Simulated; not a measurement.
Start from TiS₂ in the CdI2 type structure (space group P-3m1, No. 164; layered, stacked along the Cartesian z axis).

```yaml
crystal:
  lattice:
    - [3.40998, 0.00000, 0.00000]
    - [-1.70499, 2.95313, 0.00000]
    - [0.00000, 0.00000, 5.74070]
  atoms:
    - { symbol: Ti, position: [0.00000, 0.00000, 0.00000] }
    - { symbol: S, position: [0.33333, 0.66667, 0.24491] }
    - { symbol: S, position: [0.66667, 0.33333, 0.75509] }
```

Cartesian axes are those of the cell as printed.

The values are results of r2SCAN+rVV10, no spin-orbit coupling, not measurements.

Strains are applied to the cell and any free atomic positions relax; under biaxial strain the out-of-plane vector relaxes too.

One change was made to it. Results:

The band gap grows by 0.11 eV, from 0.13 eV to 0.24 eV; the smallest direct gap decreases by 0.15 eV to 0.46 eV; the gap character is still indirect, Γ → L.

**Question.** Name the change that was made.
(A) biaxial strain +3.36 %, plane normal [001], relaxed out of plane
(B) biaxial strain +1.53 %, plane normal [001], relaxed out of plane
(C) biaxial strain +1.16 %, plane normal [001], relaxed out of plane

**Answer.** A, biaxial strain +3.36 %, plane normal [001], relaxed out of plane. For comparison, the gap character in the other runs: biaxial strain +1.53 %, plane normal [001], relaxed out of plane gives indirect, K–Γ (88 % along) → L; biaxial strain +1.16 %, plane normal [001], relaxed out of plane gives indirect, K–Γ (87 % along) → L.

Stability against distortions was not tested. All final runs are without spin polarisation. The zero or small gap of TiS2 can change with the level of theory.
